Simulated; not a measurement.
# Pressure series in CaNi5

Start from CaNi5 (space group P6/mmm, No. 191; a = 4.846 Å, c = 3.877 Å; ferromagnetic; a cell from a computed database, its experimental status unchecked).

Cell and atoms are relaxed at each pressure.

Calculations: unnamed code, PBEsol, PAW, cutoff 420 eV, without spin-orbit coupling.

Only one of these ends up non-magnetic. Which?
A) pressure 5 GPa
B) pressure 0.7 GPa
C) pressure 7.5 GPa
D) pressure 1.5 GPa

C, pressure 7.5 GPa. Computed: pressure 5 GPa: ferromagnetic; pressure 1.5 GPa: ferromagnetic; pressure 0.7 GPa: ferromagnetic; pressure 7.5 GPa: non-magnetic

Other magnetic orders, which the real material may have, were not ruled out. Load acts through the strain it causes; cell and atoms are relaxed under it. No phonon test of stability was made. Competing high-pressure phases were not computed. Starting moments died away, wholly or in part, for pressure 7.5 GPa; another magnetic solution may exist.
